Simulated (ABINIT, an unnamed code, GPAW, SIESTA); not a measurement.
One structure in several programs: SnSe₂ (P-3m1, 3 atoms in the cell)

Band-structure calculation.

```
CELL_PARAMETERS angstrom
      3.82576     0.00000     0.00000
     -1.91288     3.31321     0.00000
      0.00000     0.00000     6.45864
ATOMIC_POSITIONS crystal
  Sn 0.00000 0.00000 0.00000
  Se 0.66667 0.33333 0.75710
  Se 0.33333 0.66667 0.24290
```

Shared settings, as the unnamed code writes them: kpoints.mp_grid.grid = 7 7 4; scf.occupations.method = fixed. Potentials and cutoffs stand in the table.

```json
[
 {"code": "SIESTA", "model": "GGA PBE, numerical atomic orbitals DZP, PseudoDojo PBE standard norm-conserving potentials (rewritten from UPF to PSML)", "gap along the path (eV)": "0.83", "smallest direct gap (eV)": "1.27", "cutoff": "grid 350 Ry"},
 {"code": "ABINIT", "model": "PBE, PAW (JTH v2.0 PBE PAW)", "gap along the path (eV)": "0.77", "smallest direct gap (eV)": "1.27", "cutoff": "40 Ry"},
 {"code": "unnamed code", "model": "PBE, PAW files", "gap along the path (eV)": "0.78", "smallest direct gap (eV)": "1.27", "cutoff": "30.9 Ry"},
 {"code": "GPAW", "model": "PBE, GPAW PAW datasets PBE (gpaw-data 1.0.1)", "gap along the path (eV)": "0.78", "smallest direct gap (eV)": "1.20", "cutoff": "550 eV"}
]
```

The spread over the programs that give each value: gap along the path within 0.06 eV; smallest direct gap within 0.07 eV. The programs don't sample the same k-points: the spacing along the path differs, and SIESTA and GPAW also follow L–M and K–H, which ABINIT and the unnamed code don't. Part or all of the spread, above all in the direct gap, can come from this.

SIESTA uses small atom-centred bases, whose incompleteness enters pressures, forces and empty levels differently from a plane-wave cutoff.

The starting cell comes from a database of computed structures (which also holds hypothetical and non-ambient phases and stackings), without a prior relaxation at this level. Its lattice was rescaled by a random factor within 2.5 % of one.

Left out of this page: Quantum ESPRESSO and Elk (not drawn, or without a comparable value).

Keys are those of the unnamed code.
